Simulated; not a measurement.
## Input and output of a self-consistent single point for Y (P-3m1, 2 atoms in the cell) (unnamed code)

Method: PBE (plane waves, PAW; the unnamed code).

This input was run:

Unnamed-code input:
```yaml
crystal:
  lattice:
    - [1.819525, -3.151510, 0.000000]
    - [1.819525, 3.151510, 0.000000]
    - [0.000000, 0.000000, 5.712810]
  atoms:
    - { symbol: Y, position: [0.333333, 0.666667, 0.258752] }
    - { symbol: Y, position: [0.666667, 0.333333, 0.750000] }
basis:
  ecutwfc: 30.9 Ry
kpoints:
  mp_grid: { grid: [10, 10, 6] }
hamiltonian:
  xc: pbe
  pseudopotentials: { kind: paw }
scf:
  occupations: { method: gaussian, width: 0.0073 Ry }
output:
  forces: true
  eigenvalues: true
  stress: true
```

Log, with long lists cut:

```
WARN the atoms were moved onto the symmetric positions of the space group found under crystal.symmetry.tolerance 1.0e-5 (fractional …
WARN dft: RAYON_NUM_THREADS=1 ignored (pool sized by the plan → 1); use --threads N
Pseudopotentials: kind: paw
Pseudopotential: Y, paw, valence charge 11
Crystal: 2 atoms, lattice volume = 65.517 Å³
Basis set: ecut = 420.4159175005146 eV, 1267 PW (Γ), exchange–correlation on 50×50×80 points (8 copies of the dense FFT grid, shifted against one another)
Bands: 15, of which v1, the nominal top of the filled ones, is band 11 counted from 1 (10 counted from 0)
Symmetry: 12 space group operations
Space group: P-3m1 (ITA 164), of the structure as read, at distance tolerance 4.0e-5 Å
k-points: 72 of 600
Initial density: superposition of atomic densities (neutral atoms: chi_scale 0, normalization atom), corrected by the library's trained network
Initial wavefunctions: pseudopotential atomic-orbital guess
Eigensolver: davidson
Functional: x = pbe(κ = 0.804, μ = 0.2195149727645171), c = pbe(β = 0.06672455060314922)
SCF iter   1: F=—  HF=-7697.342487 eV  |F-HF|=—  |Δ(HF+E_count)|=         —  Δρ=1.69e-3  dr2=1.45e-3  ethr=1.77e-3  ⟨swp⟩=4.4  Hψ=4704  notcnv=0
all-band conjugate gradients solve this SCF's bands
preconditioner: auto → Kerker (q_TF=auto, 2.275 Å⁻¹)
SCF iter   2: F=—  HF=-7697.342917 eV  |F-HF|=—  |Δ(HF+E_count)|=   4.30e-4  Δρ=1.09e-3  dr2=5.98e-4  ethr=6.61e-6  ⟨swp⟩=2.1  Hψ=2352  notcnv=0
SCF iter   3: F=—  HF=-7697.343272 eV  |F-HF|=—  |Δ(HF+E_count)|=   3.55e-4  Δρ=2.42e-4  dr2=5.34e-5  ethr=2.72e-6  ⟨swp⟩=2.1  Hψ=1271  notcnv=0
SCF iter   4: F=—  HF=-7697.343256 eV  |F-HF|=—  |Δ(HF+E_count)|=   1.55e-5  Δρ=1.36e-4  dr2=9.20e-6  ethr=2.43e-7  ⟨swp⟩=2.4  Hψ=1532  notcnv=0
iter 5 did not close the SCF: its close was put off for the readings that it lacked (scf_convergence_deferred on its scf_iter line)
SCF iter   5: F=-7697.343256 eV  HF=-7697.343256 eV  |F-HF|=5.16e-8  |Δ(HF+E_count)|=   4.35e-7  Δρ=1.22e-5  dr2=5.61e-8  ethr=4.18e-8  ⟨swp⟩=2.2  Hψ=1706  notcnv=0
SCF iter   6: F=-7697.343256 eV  HF=-7697.343256 eV  |F-HF|=7.47e-9  |Δ(HF+E_count)|=   6.08e-8  Δρ=4.64e-6  dr2=1.16e-8  ethr=2.55e-10  ⟨swp⟩=2.1  Hψ=3601  notcnv=0
SCF 1 converged in 6 iterations: F = -7697.343256 eV  dr2 = 1.16e-8
SCF converged after 6 iterations
Free energy (F): -7697.343256 eV
Harris-Foulkes:  -7697.343256 eV  (|F-HF|=7.47e-9)
Internal energy: -7697.326975 eV  (E = F + TS)
E sigma→0 (E₀):  -7697.335115 eV
Entropy (-TS):   -0.016281 eV (-8.140 meV/atom)
Fermi energy:    9.362956 eV
--- Per-component energies (eV) ---
  E_band       = -242.954349
  E_kinetic    = 608.954358
  E_local      = -1227.445839  (includes V_loc(G=0)·N_el)
  E_nonlocal   = 100.270418
  E_hartree    = 389.396759
  E_xc         = -345.785922
  E_vxc        = -396.956002  (∫ρ·V_xc dr)
  E_paw        = -5650.726307  (= ΣΔE_a)
  E_vpaw       = -106.567277  (= ΣTr[D̂ρ^β])
  E_aug_tail   = 0.000007  (compensation charges beyond the density's cutoff)
  E_ewald      = -1571.990449
  E_smearing   = -0.016281  (= −TS)
  E_closure    = 0.000000  (closes the sum)
  Σ components = -7697.343256   (vs F -7697.343256, Δ=0.00e0)
--- Forces (eV/Å), atoms counted from 1 ---
  atom   1  Y     -0.00000000    -0.00000000    -0.18109849
  atom   2  Y      0.00000000     0.00000000     0.18109849
  max |Σ_I F_I| component: 5.55e-17 eV/Å
--- Stress (GPa, compression-positive) ---
        0.382720      -0.000000       0.000000
        0.000000       0.382720       0.000000
        0.000000       0.000000      -0.437318
  P = ⅓ Tr σ = 0.1094 GPa (1.094 kbar)
  The stress holds the Pulay correction. Without it, at fixed plane waves, as pw.x and ABINIT print it: P = 0.1055 GPa
--- Band table (eV; the first three rows and the last of 72) ---
  k-point 0: bands = ["-33.2808", "-33.2056", "-13.5730", "-13.0933", "-13.0933", "-13.0026", "-13.0026", "-12.9690", "4.7127", "7.5131", "10.2434", "11.1160", "11.1160", "11.4290", "11.7122"]
  k-point 1: bands = ["-33.2759", "-33.2106", "-13.5350", "-13.0874", "-13.0874", "-13.0115", "-13.0086", "-13.0086", "4.8933", "7.3779", "10.0980", "11.0250", "11.0250", "11.2551", "11.5686"]
  k-point 2: bands = ["-33.2627", "-33.2240", "-13.4303", "-13.1251", "-13.0714", "-13.0714", "-13.0247", "-13.0247", "5.4033", "6.8931", "10.0128", "10.8247", "10.9518", "10.9518", "11.2754"]
  k-point 71: bands = ["-33.2043", "-33.2030", "-13.4566", "-13.4546", "-13.3040", "-13.2804", "-13.0747", "-13.0714", "8.6362", "8.6617", "9.2838", "9.3500", "9.7664", "9.7983", "11.9669"]
```

The run converged in 6 iterations.

The starting cell has typed, rounded lattice constants, without a prior relaxation at this level. Its lattice was rescaled by up to half a per cent. One atom was moved a little off its site on purpose. The unnamed code's pressure includes its estimate of the finite-basis (Pulay) stress.
